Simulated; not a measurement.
# Co2C: response to strain

The parent structure is Co2C (space group Pnnm, No. 58; non-magnetic).

```
CELL_PARAMETERS angstrom
      4.30107     0.00000     0.00000
      0.00000     4.31411     0.00000
      0.00000     0.00000     2.84028
ATOMIC_POSITIONS crystal
  Co 0.35276 0.25620 0.00000
  Co 0.64724 0.74380 0.00000
  Co 0.14724 0.75620 0.50000
  Co 0.85276 0.24380 0.50000
  C  0.00000 0.00000 0.00000
  C  0.50000 0.50000 0.50000
```

Cartesian axes are those of the cell as printed.

Strains are applied to the cell and any free atomic positions relax; under biaxial strain the out-of-plane vector relaxes too.

Calculations: PBEsol, spin-orbit coupling left out.

Notes on the quantities. pressure: mean of the normal stresses, compression positive.

| case | volume per atom | pressure |
|---|---|---|
| base | 8.78 Å³ | 0.0 GPa |
| biaxial strain −4.85 %, plane normal [001], relaxed out of plane | 8.35 Å³ | 17.7 GPa |
| biaxial strain +1.54 %, plane normal [001], relaxed out of plane | 8.93 Å³ | -4.3 GPa |
| uniaxial strain ε_zz = +2.23 % | 8.98 Å³ | -6.2 GPa |
| uniaxial strain ε_zz = +2.59 % | 9.01 Å³ | -7.1 GPa |

Without a gap, meshes like the base's 11×11×16 leave anisotropic stresses uncertain by several tenths of a GPa, and small strain energies with them. No phonon test of stability was made. Seeded moments were not kept for the base. All final runs are without spin polarisation.
